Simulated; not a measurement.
Defect: interstitial Cu in Ta3N5 (Cmcm), charge state +1. Calculation: PBE, PAW (plane waves to 420 eV).

Settings: 96 host sites, the relaxed PBE lattice, the Γ point alone, smearing 0.01 eV, spin-restricted, no image-charge correction. No zero-point or tunnelling terms. Spin-orbit coupling is left out. The charge state is imposed; whether it is stable for some Fermi level was not computed. Sites that were not tried may lie lower.

Barriers: single points on a 2×2×2 k-point mesh shifted by half a step at the bands' geometries (they differ from the bands' own by up to 0.06 eV, and are uncertain by about as much).

A. a direct jump of one Cu atom; the atom moves 2.95 Å along (0.00, -0.03, -0.28) of the unit cell; the moving atom starts with neighbours 2 N at 1.95, N at 2.16 Å and ends with 2 N at 1.95, N at 2.16 Å; saddle order inconclusive, on a symmetry element.
B. a direct jump of one Cu atom; the atom moves 2.23 Å along (0.00, 0.00, 0.22) of the unit cell; the moving atom starts with neighbours 2 N at 1.95, N at 2.16 Å and ends with 2 N at 1.95, N at 2.16 Å; saddle order inconclusive, on a symmetry element.

A band can be held on a symmetry element, so unchecked saddle points there may be too high.

**Question.** Order them by forward barrier (lowest first) at the level PBE, PAW.

**Answer.** B (0.34 eV), A (1.21 eV)
